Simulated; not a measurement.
Gap of zinc blende MgSe, (111) cell, strained to BeTe (MgSe held in this type, which need not be the stable form; held in plane at the lattice of BeTe), on one geometry relaxed at PBE.

Levels used, each named beside its values: r2SCAN (plane waves to 500 eV, PAW); HSE06 (plane waves to 420 eV, PAW). Geometries and values that name no level are of the first. Spin–orbit coupling is left out. Its k-point mesh 9×9×3, Fermi–Dirac width 0.01 eV. HSE06 ran on meshes of its own (6×6×2); its edges and gaps are taken over the mesh and over extra points off it, mostly where PBE has its edges.

```tsv
level	gap (eV)
r2SCAN	___
HSE06	3.38
```

Problem. Some entries are withheld; supply them.

Solution. 
- r2SCAN, gap (eV): 3.09
